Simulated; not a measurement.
The starting structures come from a database of crystals and need not be the phases stable at ambient conditions.

Input:

```
CELL_PARAMETERS angstrom
      4.61119     0.00000     0.00000
      2.30559     3.99341     0.00000
      2.30560     1.33114     7.50661
ATOMIC_POSITIONS crystal
  Mg 0.50082 0.50082 0.49754
  Cd 0.99949 0.99949 0.00152
  Te 0.87338 0.87338 0.37985
  Te 0.37629 0.37629 0.87113
```

Space group of this cell: R3m. The cell is taken as given; by PBEsol its mean pressure is -0.9 GPa.

These are PBEsol (plane waves, PAW) values and carry that method's errors.

The current runs along the normal of the first two printed vectors; no spin-orbit coupling. Scaled by the factor s: both lengths across the current (ions clamped). Meshes 8×8×8 and 12×12 across the current in all rows.

```tsv
s	mean pressure (GPa)	band gap (eV)
0.98	0.7	?
1.00	-0.9	1.20
1.02	-2.1	1.09
```

Take the slope of the band gap against ln s from the two given rows, extrapolate to s = 0.98, and say what the run there gives.

Slope = (1.09 − 1.20) / ln 1.02 = -5.55 eV. The line gives 1.20 + (-5.55) × ln 0.98 = 1.31 eV. The run gives 1.32 eV, which agrees with the line within the rounding of the gaps.
